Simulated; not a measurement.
Start of a relaxation of Co-slab on GaN(0001), H below, bare-slab (a run towards one local minimum of the spacing) (layers strained to one cell; started ferromagnetic):

```yaml
crystal:
  lattice:
    - [6.40087, 0.00000, 0.00000]
    - [-3.20044, 5.54332, 0.00000]
    - [0.00000, 0.00000, 33.21600]
  atoms:
    - { symbol: N, position: [0.16667, 0.33333, 0.30257] }
    - { symbol: N, position: [0.16667, 0.83333, 0.30257] }
    - { symbol: N, position: [0.66667, 0.33333, 0.30257] }
    - { symbol: N, position: [0.66667, 0.83333, 0.30257] }
    - { symbol: Ga, position: [0.33333, 0.16667, 0.32275] }
    - { symbol: Ga, position: [0.33333, 0.66667, 0.32275] }
    - { symbol: Ga, position: [0.83333, 0.16667, 0.32275] }
    - { symbol: Ga, position: [0.83333, 0.66667, 0.32275] }
    - { symbol: N, position: [0.33333, 0.16667, 0.38176] }
    - { symbol: N, position: [0.33333, 0.66667, 0.38176] }
    - { symbol: N, position: [0.83333, 0.16667, 0.38176] }
    - { symbol: N, position: [0.83333, 0.66667, 0.38176] }
    - { symbol: Ga, position: [0.16667, 0.33333, 0.40194] }
    - { symbol: Ga, position: [0.16667, 0.83333, 0.40194] }
    - { symbol: Ga, position: [0.66667, 0.33333, 0.40194] }
    - { symbol: Ga, position: [0.66667, 0.83333, 0.40194] }
    - { symbol: N, position: [0.16667, 0.33333, 0.46095] }
    - { symbol: N, position: [0.16667, 0.83333, 0.46095] }
    - { symbol: N, position: [0.66667, 0.33333, 0.46095] }
    - { symbol: N, position: [0.66667, 0.83333, 0.46095] }
    - { symbol: Ga, position: [0.33333, 0.16667, 0.48114] }
    - { symbol: Ga, position: [0.33333, 0.66667, 0.48114] }
    - { symbol: Ga, position: [0.83333, 0.16667, 0.48114] }
    - { symbol: Ga, position: [0.83333, 0.66667, 0.48114] }
    - { symbol: H, position: [0.16667, 0.33333, 0.27095] }
    - { symbol: H, position: [0.16667, 0.83333, 0.27095] }
    - { symbol: H, position: [0.66667, 0.33333, 0.27095] }
    - { symbol: H, position: [0.66667, 0.83333, 0.27095] }
    - { symbol: Co, position: [0.04762, 0.80952, 0.54887], spin: 1.7 }
    - { symbol: Co, position: [0.19048, 0.23810, 0.54887], spin: 1.7 }
    - { symbol: Co, position: [0.33333, 0.66667, 0.54887], spin: 1.7 }
    - { symbol: Co, position: [0.47619, 0.09524, 0.54887], spin: 1.7 }
    - { symbol: Co, position: [0.61905, 0.52381, 0.54887], spin: 1.7 }
    - { symbol: Co, position: [0.76190, 0.95238, 0.54887], spin: 1.7 }
    - { symbol: Co, position: [0.90476, 0.38095, 0.54887], spin: 1.7 }
    - { symbol: Co, position: [0.00000, 0.00000, 0.60894], spin: 1.7 }
    - { symbol: Co, position: [0.14286, 0.42857, 0.60894], spin: 1.7 }
    - { symbol: Co, position: [0.28571, 0.85714, 0.60894], spin: 1.7 }
    - { symbol: Co, position: [0.42857, 0.28572, 0.60894], spin: 1.7 }
    - { symbol: Co, position: [0.57143, 0.71428, 0.60894], spin: 1.7 }
    - { symbol: Co, position: [0.71429, 0.14286, 0.60894], spin: 1.7 }
    - { symbol: Co, position: [0.85714, 0.57143, 0.60894], spin: 1.7 }
    - { symbol: Co, position: [0.04762, 0.80952, 0.66900], spin: 1.7 }
    - { symbol: Co, position: [0.19048, 0.23810, 0.66900], spin: 1.7 }
    - { symbol: Co, position: [0.33333, 0.66667, 0.66900], spin: 1.7 }
    - { symbol: Co, position: [0.47619, 0.09524, 0.66900], spin: 1.7 }
    - { symbol: Co, position: [0.61905, 0.52381, 0.66900], spin: 1.7 }
    - { symbol: Co, position: [0.76190, 0.95238, 0.66900], spin: 1.7 }
    - { symbol: Co, position: [0.90476, 0.38095, 0.66900], spin: 1.7 }
    - { symbol: Co, position: [0.00000, 0.00000, 0.72906], spin: 1.7 }
    - { symbol: Co, position: [0.14286, 0.42857, 0.72906], spin: 1.7 }
    - { symbol: Co, position: [0.28571, 0.85714, 0.72906], spin: 1.7 }
    - { symbol: Co, position: [0.42857, 0.28572, 0.72906], spin: 1.7 }
    - { symbol: Co, position: [0.57143, 0.71428, 0.72906], spin: 1.7 }
    - { symbol: Co, position: [0.71429, 0.14286, 0.72906], spin: 1.7 }
    - { symbol: Co, position: [0.85714, 0.57143, 0.72906], spin: 1.7 }
```

All values below come from PBE+D3(BJ) (plane waves to 420 eV, PAW). No spin–orbit coupling. Its k-point mesh 6×6×1, Fermi–Dirac width 0.05 eV. A dipole correction is on.

Held fixed: the whole cell; x and y of atoms 43, 44, 45, 46, 47, 48, 49, 50, 51, 52, 53, 54, 55, 56 are held; free forces relaxed under 0.02 eV/Å.

### Question
What does it relax into, and how much energy is released?

### Answer
The energy falls by 0.626 eV, and the end has space group P3, which the start had and the run cannot lower; the largest move of an atom within the cell is 0.111 Å (Co31).

```yaml
crystal:
  lattice:
    - [6.40087, 0.00000, 0.00000]
    - [-3.20044, 5.54332, 0.00000]
    - [0.00000, 0.00000, 33.21600]
  atoms:
    - { symbol: N, position: [0.16692, 0.33357, 0.30096] }
    - { symbol: N, position: [0.16665, 0.83308, 0.30096] }
    - { symbol: N, position: [0.66667, 0.33333, 0.30088] }
    - { symbol: N, position: [0.66643, 0.83335, 0.30096] }
    - { symbol: Ga, position: [0.33332, 0.16650, 0.32146] }
    - { symbol: Ga, position: [0.33333, 0.66667, 0.32171] }
    - { symbol: Ga, position: [0.83350, 0.16682, 0.32146] }
    - { symbol: Ga, position: [0.83318, 0.66668, 0.32146] }
    - { symbol: N, position: [0.33334, 0.16621, 0.37866] }
    - { symbol: N, position: [0.33333, 0.66667, 0.37894] }
    - { symbol: N, position: [0.83379, 0.16713, 0.37866] }
    - { symbol: N, position: [0.83287, 0.66666, 0.37866] }
    - { symbol: Ga, position: [0.16690, 0.33261, 0.40083] }
    - { symbol: Ga, position: [0.16571, 0.83310, 0.40083] }
    - { symbol: Ga, position: [0.66667, 0.33333, 0.40069] }
    - { symbol: Ga, position: [0.66739, 0.83429, 0.40083] }
    - { symbol: N, position: [0.16680, 0.33242, 0.45815] }
    - { symbol: N, position: [0.16562, 0.83320, 0.45815] }
    - { symbol: N, position: [0.66667, 0.33333, 0.45801] }
    - { symbol: N, position: [0.66758, 0.83438, 0.45815] }
    - { symbol: Ga, position: [0.33378, 0.16636, 0.48153] }
    - { symbol: Ga, position: [0.33333, 0.66667, 0.48096] }
    - { symbol: Ga, position: [0.83364, 0.16742, 0.48153] }
    - { symbol: Ga, position: [0.83258, 0.66622, 0.48153] }
    - { symbol: H, position: [0.16737, 0.33434, 0.27004] }
    - { symbol: H, position: [0.16697, 0.83263, 0.27004] }
    - { symbol: H, position: [0.66667, 0.33333, 0.26996] }
    - { symbol: H, position: [0.66566, 0.83303, 0.27004] }
    - { symbol: Co, position: [0.04961, 0.80962, 0.54931], spin: 1.7 }
    - { symbol: Co, position: [0.19038, 0.23999, 0.54931], spin: 1.7 }
    - { symbol: Co, position: [0.33333, 0.66667, 0.55222], spin: 1.7 }
    - { symbol: Co, position: [0.47649, 0.09431, 0.54933], spin: 1.7 }
    - { symbol: Co, position: [0.61782, 0.52351, 0.54933], spin: 1.7 }
    - { symbol: Co, position: [0.76001, 0.95039, 0.54931], spin: 1.7 }
    - { symbol: Co, position: [0.90569, 0.38218, 0.54933], spin: 1.7 }
    - { symbol: Co, position: [0.00000, 0.00000, 0.60860], spin: 1.7 }
    - { symbol: Co, position: [0.14148, 0.42788, 0.61007], spin: 1.7 }
    - { symbol: Co, position: [0.28639, 0.85852, 0.61007], spin: 1.7 }
    - { symbol: Co, position: [0.42807, 0.28574, 0.60896], spin: 1.7 }
    - { symbol: Co, position: [0.57212, 0.71361, 0.61007], spin: 1.7 }
    - { symbol: Co, position: [0.71426, 0.14233, 0.60896], spin: 1.7 }
    - { symbol: Co, position: [0.85767, 0.57193, 0.60896], spin: 1.7 }
    - { symbol: Co, position: [0.04762, 0.80952, 0.67154], spin: 1.7 }
    - { symbol: Co, position: [0.19048, 0.23810, 0.67154], spin: 1.7 }
    - { symbol: Co, position: [0.33333, 0.66667, 0.67185], spin: 1.7 }
    - { symbol: Co, position: [0.47619, 0.09524, 0.67163], spin: 1.7 }
    - { symbol: Co, position: [0.61905, 0.52381, 0.67163], spin: 1.7 }
    - { symbol: Co, position: [0.76190, 0.95238, 0.67154], spin: 1.7 }
    - { symbol: Co, position: [0.90476, 0.38095, 0.67163], spin: 1.7 }
    - { symbol: Co, position: [0.00000, 0.00000, 0.73111], spin: 1.7 }
    - { symbol: Co, position: [0.14286, 0.42857, 0.73119], spin: 1.7 }
    - { symbol: Co, position: [0.28571, 0.85714, 0.73119], spin: 1.7 }
    - { symbol: Co, position: [0.42857, 0.28571, 0.73114], spin: 1.7 }
    - { symbol: Co, position: [0.57143, 0.71429, 0.73119], spin: 1.7 }
    - { symbol: Co, position: [0.71429, 0.14286, 0.73114], spin: 1.7 }
    - { symbol: Co, position: [0.85714, 0.57143, 0.73114], spin: 1.7 }
```
